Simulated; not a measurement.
Worked example: relaxation of cell and atoms of MnIr (P4/mmm, 2 atoms in the cell).

Method of the run: PBEsol, default PAW files made with PBE (plane waves).

The change in words: atoms on their sites; basis.ecutwfc: 420 eV → 840 eV; relax: default → cell and atoms. Reference geometry:
```
MnIr
1.0
    2.65496     0.00000     0.00000
    0.00000     2.65496     0.00000
    0.00000     0.00000     3.65346
Mn Ir
1 1
Cartesian
  1.32748   1.32748   1.87673
  0.00000   0.00000   0.00000
```
Moments meant for the start (each program seeds them in its own way; μB, in the order of the atoms Mn Ir): 4.0 0.0.

Reference input (self-consistent single point, DFT, PBEsol, plane waves, default PAW files made with PBE): basis.ecutwfc = 420 eV; kpoints.mp_grid.grid = 10 10 8; hamiltonian.xc = pbesol; hamiltonian.pseudopotentials = {kind: paw} (the program's default PAW files); magnetization.spin_polarized = true; scf.occupations.method = fermi_dirac; scf.occupations.width = 0.1 eV. This run's input differs from it in these lines:

Input:
```diff
@@ -7,6 +7,6 @@
   atoms:
-    - { symbol: Mn, position_ang: [1.327481, 1.327481, 1.876730], spin: 4.0 }
+    - { symbol: Mn, position_ang: [1.327481, 1.327481, 1.826728], spin: 4.0 }
     - { symbol: Ir, position_ang: [0.000000, 0.000000, 0.000000] }
 basis:
-  ecutwfc: 420.0 eV
+  ecutwfc: 840.0 eV
 kpoints:
@@ -20,2 +20,4 @@
   occupations: { method: fermi_dirac, width: 0.1 eV }
+relax:
+  cell: {}
 output:
```

The program printed (abridged):

```
   [... SCF lines of the steps left out ...]
relax step   1: F+E_penalty+E_count = -15668.11214937 eV  Δ(F+E_penalty+E_count) = +0.000e0 eV  max|allowed force component| = 5.364e-29 eV/Å  Δτ_max = 0.0000 Å  P = -9.737 GPa  Ω = 25.753 Å³  (16 SCF iters, dr2 threshold 1.00e-7 eV, accepted)
relax step   2: F+E_penalty+E_count = -15668.13406363 eV  Δ(F+E_penalty+E_count) = -2.191e-2 eV  max|allowed force component| = 4.733e-29 eV/Å  Δτ_max = 0.0000 Å  P = +4.960 GPa  Ω = 24.505 Å³  energy of the carried Pulay correction = +1.689e-5 eV  [...]
   [... lines left out ...]
relax step   4: F+E_penalty+E_count = -15668.13994931 eV  Δ(F+E_penalty+E_count) = -4.644e-5 eV  max|allowed force component| = 9.466e-30 eV/Å  Δτ_max = 0.0000 Å  P = -0.016 GPa  Ω = 24.879 Å³  energy of the carried Pulay correction = +1.173e-5 eV  [...]
relax step   5: F+E_penalty+E_count = -15668.13993750 eV  Δ(F+E_penalty+E_count) = +1.181e-5 eV  max|allowed force component| = 9.466e-30 eV/Å  Δτ_max = 0.0000 Å  P = -0.015 GPa  Ω = 24.879 Å³  stress off target by 1.79e-2 GPa  SCF on the basis [...]
basis re-selected at this cell: Δ(F+E_penalty+E_count) = +1.181e-5 eV, ΔP = +0.000 GPa vs the last step
the relaxation is at rest under the 16 symmetry operations that the run kept from its start: a minimum is not shown …
the relaxation's final electronic state is not compared with the one that a single-point calculation of its input finds at the relaxed geometry …
Magnetization: 1.0935 μB (16.5468 up, 15.4532 down)
   [... lines left out ...]
Absolute magnetization: 1.3456 μB (∫|ρ↑−ρ↓|, with the PAW one-centre terms)
Free energy (F): -15668.139937 eV
Fermi energy:    23.267753 eV
   [... lines left out ...]
to start a new deck from the relaxed geometry:
  cell:  # Å, volume = 24.8794 Å³
    - [2.6227948965337244, 1.0821942403705284e-35, 0.0]
    - [1.0821942403705284e-35, 2.6227948965337244, 0.0]
    - [0.0, 0.0, 3.6166965842895866]
  atoms:
    - { symbol: Mn, position: [0.5, 0.5, 0.49999999999999994] }
    - { symbol: Ir, position: [-5.551115123125783e-17, -5.551115123125783e-17, 0.0] }
```

The run converged. 

Summary of the result:
| Property | Value |
|---|---|
| Free energy E − TS (on the zero of these files) | -15668.1399 eV |
| Fermi level (on the code's own zero) | 23.27 eV |
| Pressure | -0.02 GPa |
| Size of the cell's spin moment | 1.09 μB |
| Final cell | a = 2.623 Å, b = 2.623 Å, c = 3.617 Å, α = 90.00°, β = 90.00°, γ = 90.00° |
| Final volume per atom | 12.44 Å³ |
| Relaxation steps | 5 |

The starting cell comes from a database of computed structures (which also holds hypothetical and non-ambient phases and stackings), without a prior relaxation at this level. Its lattice was rescaled by up to half a per cent. With one Mn atom in the cell only a parallel order of the Mn moments is possible. Real MnIr is an antiferromagnet, so the relaxed cell and the moment are those of a ferromagnetic state, not of the ground state. The relaxation keeps the symmetry of its start, so its end need not be a minimum. The program's pressure includes its estimate of the finite-basis (Pulay) stress.

Cost on one core of a shared machine: roughly 80 s.
